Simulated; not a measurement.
H on the 1x1 (111) surface of rock-salt TiN (cut with top plane N), one in a 2x2 cell, energies for each (31.2 Å²). Energies are against ½ H2(g), without zero-point or thermal terms; each row is named by its start.

Host crystal: rock-salt TiN, a metal or without a clear band gap (PBE).

The numbers are results of PBE (plane waves to 420 eV, PAW), not measurements.

Model: 29-atom slab, 6.9 Å thick at the start under the adsorbate (thin: gaps and levels are the slab's own), 5x5x1 mesh, Fermi-Dirac 0.1 eV, dipole correction, 12 atoms held, the rest relaxed; each run with such symmetry as its start has, so H can stay on a symmetric site that is no minimum; no spin, no spin-orbit, no U, no dispersion correction.

A negative adsorption energy means that the adsorbate is more stable on the surface than in its reference. Starts that drift may end in the same place. Heights count from the host atoms within 0.3 Å of the top one.

```csv
starting site,E_ads (eV),height (Å),nearest host atom (Å),bonded to,change of the vacuum step (eV),lateral drift (Å)
top N,-1.06,1.09,N 1.03,N,-1.51,0.0
top Ti,1.51,0.73,Ti 1.77,Ti,-0.94,0.0
hollow beside Ti,…,…,N 1.43,Ti,-0.77,0.1
hollow N-N-N-Ti-Ti-Ti over N at depth 2.3 Å,1.20,0.32,N 1.69,3 Ti,-0.70,0.0
0.9 Å sideways from top N,-1.06,1.09,N 1.03,N,-1.52,0.9
```

### Question
Complete the blanks.

### Answer

- hollow beside Ti, E_ads (eV): 0.56
- hollow beside Ti, height (Å): 0.48
